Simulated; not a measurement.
An input for La 7H (hccchhh) (a stacking that need not occur in nature):

Input:
```yaml
crystal:
  lattice:
    - [3.735561372, -0.00000003, 0.000000019]
    - [-1.867780662, 3.235091062, -0.000000026]
    - [0.000000107, -0.000000107, 21.350511813]
  atoms:
    - { symbol: La, position: [0.0, 0.0, 0.0] }
    - { symbol: La, position: [0.6666667, 1.3333333, 0.1428571] }
    - { symbol: La, position: [0.3333333, 0.6666667, 0.2857143] }
    - { symbol: La, position: [0.0, 0.0, 0.4285714] }
    - { symbol: La, position: [0.6666667, 1.3333333, 0.5714286] }
    - { symbol: La, position: [0.0, 0.0, 0.7142857] }
    - { symbol: La, position: [0.6666667, 1.3333333, 0.8571429] }
basis:
  ecutwfc: 420
  ecutrho_ratio: 4
  xc_grid: 2
kpoints:
  mp_grid: { grid: [21, 21, 3] }
hamiltonian:
  xc: pbe
  dispersion: none
  pseudopotentials: { kind: paw }
scf:
  n_extra_bands: 18
  occupations: { method: fermi_dirac, width: 0.05 }
output:
  forces: true
  stress: true
relax:
  f_tol: 0.01
  max_steps: 60
  cell: { stress_tol: 0.03 }
```

Level of theory: PBE (plane waves to 420 eV, PAW). Spin–orbit coupling is left out. Its k-point mesh 21×21×3, Fermi–Dirac width 0.05 eV.

Question: Write the closing report of this run, without the band table and long remarks, to eight decimals at most.

Answer: 
```
SCF converged after 6 iterations
Free energy (F): -43750.614809 eV
Harris-Foulkes:  -43750.614809 eV  (|F-HF|=0.00e0)
Internal energy: -43750.496154 eV  (E = F + TS)
E sigma→0 (E₀):  -43750.555482 eV
Entropy (-TS):   -0.118655 eV (-16.951 meV/atom)
Fermi energy:    10.943482 eV
--- Per-component energies (eV) ---
  E_band       = -322.286410
  E_kinetic    = 1349.818105
  E_local      = -2352.733747  (includes V_loc(G=0)·N_el)
  E_nonlocal   = 662.196430
  E_hartree    = 744.685823
  E_xc         = -974.391422
  E_vxc        = -1031.777256  (∫ρ·V_xc dr)
  E_paw        = -37910.527421  (= ΣΔE_a)
  E_vpaw       = -439.161594  (= ΣTr[D̂ρ^β])
  E_aug_tail   = -0.000001  (compensation charges beyond the density's cutoff)
  E_ewald      = -5269.543922
  E_smearing   = -0.118655  (= −TS)
  E_closure    = 0.000000  (closes the sum)
  Σ components = -43750.614809   (vs F -43750.614809, Δ=0.00e0)
--- Forces (eV/Å), atoms counted from 1 ---
  atom   1  La    0.00000000     0.00000000     0.00064878
  atom   2  La     0.00000000    0.00000000    -0.00119096
  atom   3  La    0.00000000     0.00000000     0.00000000
  atom   4  La    0.00000000     0.00000000     0.00119096
  atom   5  La     0.00000000    0.00000000    -0.00064878
  atom   6  La    0.00000000     0.00000000     0.00135683
  atom   7  La     0.00000000    0.00000000    -0.00135683
  max |Σ_I F_I| component: 5.20e-18 eV/Å
--- Stress (GPa, compression-positive) ---
        0.006979       0.000000       0.000000
        0.000000       0.006979      0.000000
        0.000000      0.000000      -0.007036
  P = ⅓ Tr σ = 0.0023 GPa (0.023 kbar)
--- Relaxed structure (3 steps of the walk, 3 accepted, 1 SCFs on fresh bases) ---
  F+E_penalty+E_count = -43750.61480901 eV   max|allowed force component| = 1.357e-3 eV/Å   (the final SCF, on the basis selected at the relaxed cell)
  cell:  # Å, volume = 261.2718 Å³
    - [3.75282036, -2.89897284e-8, 0.0]
    - [-1.87641015, 3.25003778, 0.0]
    - [0.0, 0.0, 21.42132749]
  atoms:
    - { symbol: La, position: [0.0, 0.0, 0.00140452] }
    - { symbol: La, position: [0.66666667, 1.33333333, 0.14367120] }
    - { symbol: La, position: [0.33333333, 0.66666667, 0.28571429] }
    - { symbol: La, position: [0.0, 0.0, 0.42775737] }
    - { symbol: La, position: [0.66666667, 1.33333333, 0.57002405] }
    - { symbol: La, position: [0.0, 0.0, 0.71373483] }
    - { symbol: La, position: [0.66666667, 1.33333333, 0.85769374] }
```

Cost: very roughly 6 core-minutes.
